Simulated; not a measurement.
Start from Sr$_{3}$BiN in the anti-perovskite structure (space group Pm-3m, No. 221; a = 5.1710 Å; a cell from a computed database, its experimental status unchecked). Axes: x, y, z lie along the cube axes.

One thing is altered: the cell is compressed by 2.27 % along y with no lateral relaxation, atoms relaxed at fixed cell.

Levels (PAW): PBEsol (420 eV, no spin-orbit coupling); r2SCAN (500 eV, scalar-relativistic without spin-orbit coupling); HSE06 (420 eV, no SOC).

At the geometry relaxed with PBEsol, these levels gave the following band gaps, in shuffled order: (a) zero, (b) 0.76 eV, (c) 0.37 eV.

**Question.** Match each gap to its level.

**Answer.** (a) PBEsol; (b) HSE06; (c) r2SCAN.

Single points use the geometry relaxed with PBEsol. HSE06 was sampled on its mesh, a few special points and the semilocal edge points, so its gap is an upper bound. Spin-orbit coupling, missing from the scalar runs, can matter with Bi. The cells carry an imposed strain or load. Whether these cells are dynamically stable was not tested. The final runs are not spin-polarised. Gaps under 0.05 eV, about the width of the smearing, are given as zero. The zero or small gap of Sr3BiN can change with the level of theory.
